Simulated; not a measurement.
The starting structures come from a database of crystals and need not be the phases stable at ambient conditions.

Evanescent states of Al2HgTe4 (I-4, not sure to be the ambient phase, 7 atoms a cell, 33.0 Å³ an atom) along the normal of (101)

Computed with r2SCAN (plane waves, PAW).

No gap correction and no spin-orbit coupling.

Energies count from the valence-band top; κ is the least over a 6×6 mesh across the current.

```json
[
 {"E (eV)": "0.04", "κ (1/Å)": "0.043", "where": "Γ"},
 {"E (eV)": "0.14", "κ (1/Å)": "0.070", "where": "Γ"},
 {"E (eV)": "0.23", "κ (1/Å)": "0.087", "where": "Γ"},
 {"E (eV)": "0.32", "κ (1/Å)": "0.098", "where": "Γ"},
 {"E (eV)": "0.41", "κ (1/Å)": "(withheld)", "where": "Γ"},
 {"E (eV)": "0.49", "κ (1/Å)": "(withheld)", "where": "Γ"},
 {"E (eV)": "0.58", "κ (1/Å)": "(withheld)", "where": "Γ"},
 {"E (eV)": "0.68", "κ (1/Å)": "(withheld)", "where": "Γ"},
 {"E (eV)": "0.77", "κ (1/Å)": "(withheld)", "where": "Γ"},
 {"E (eV)": "0.85", "κ (1/Å)": "(withheld)", "where": "Γ"},
 {"E (eV)": "0.94", "κ (1/Å)": "(withheld)", "where": "Γ"},
 {"E (eV)": "1.03", "κ (1/Å)": "(withheld)", "where": "Γ"},
 {"E (eV)": "1.12", "κ (1/Å)": "(withheld)", "where": "Γ"},
 {"E (eV)": "1.22", "κ (1/Å)": "0.104", "where": "Γ"},
 {"E (eV)": "1.30", "κ (1/Å)": "0.092", "where": "Γ"},
 {"E (eV)": "1.40", "κ (1/Å)": "0.076", "where": "Γ"},
 {"E (eV)": "1.49", "κ (1/Å)": "0.051", "where": "Γ"}
]
```

**Question.** Some entries are withheld; supply them.

**Answer.** 
- 0.41, κ (1/Å): 0.107
- 0.49, κ (1/Å): 0.114
- 0.58, κ (1/Å): 0.118
- 0.68, κ (1/Å): 0.121
- 0.77, κ (1/Å): 0.123
- 0.85, κ (1/Å): 0.122
- 0.94, κ (1/Å): 0.121
- 1.03, κ (1/Å): 0.117
- 1.12, κ (1/Å): 0.112
